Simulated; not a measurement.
**ZnSiP2: response to strain**

The reference is ZnSiP2 in the chalcopyrite structure (space group I-42d, No. 122).

```
CELL_PARAMETERS angstrom
     -2.65320     2.65320     5.18990
      2.65320    -2.65320     5.18990
      2.65320     2.65320    -5.18990
ATOMIC_POSITIONS crystal
  Zn 0.00000 0.00000 0.00000
  Zn 0.75000 0.25000 0.50000
  Si 0.50000 0.50000 0.00000
  Si 0.25000 0.75000 0.50000
  P  0.87500 0.86208 0.48708
  P  0.13792 0.62500 0.01292
  P  0.37500 0.38792 0.51292
  P  0.61208 0.12500 0.98708
```

Cartesian axes are those of the cell as printed.

Strains are applied to the cell and any free atomic positions relax.

Computed with plane-wave PAW DFT at the LDA level (unnamed code 420 eV), spin-orbit coupling left out.

Notes on the quantities. energy relative to the base: free energy F.

```json
[
 {"change": "base", "shortest interatomic distance": "2.242 Å", "band gap": "1.11 eV", "energy relative to the base": "0 meV/atom", "electron mass": "1.5 mₑ along c, 0.24 mₑ across (at Γ)"},
 {"change": "tensor shear ε_xz = +2.00 %", "shortest interatomic distance": "(withheld)", "band gap": "(withheld)", "energy relative to the base": "(withheld)", "electron mass": "–"},
 {"change": "tensor shear ε_xz = +0.40 %", "shortest interatomic distance": "2.239 Å", "band gap": "1.10 eV", "energy relative to the base": "+0.3 meV/atom", "electron mass": "1.5 mₑ along z, 0.24 mₑ across (at Γ)"},
 {"change": "tensor shear ε_xz = +1.20 %", "shortest interatomic distance": "2.235 Å", "band gap": "1.05 eV", "energy relative to the base": "+2.5 meV/atom", "electron mass": "1.5 mₑ along z, 0.24 mₑ across (at Γ)"},
 {"change": "tensor shear ε_xz = +1.60 %", "shortest interatomic distance": "2.232 Å", "band gap": "1.01 eV", "energy relative to the base": "+4.4 meV/atom", "electron mass": "1.4 mₑ along z, 0.24 mₑ across (at Γ)"},
 {"change": "tensor shear ε_xz = +0.80 %", "shortest interatomic distance": "2.237 Å", "band gap": "1.08 eV", "energy relative to the base": "+1.1 meV/atom", "electron mass": "1.5 mₑ along z, 0.24 mₑ across (at Γ)"}
]
```

### Question
Complete the table.

### Answer

- tensor shear ε_xz = +2.00 %, shortest interatomic distance: 2.230 Å
- tensor shear ε_xz = +2.00 %, band gap: 0.94 eV
- tensor shear ε_xz = +2.00 %, energy relative to the base: +6.9 meV/atom

Masses are band curvatures over ±0.01 Å⁻¹ around the edge. No phonon test of stability was made.
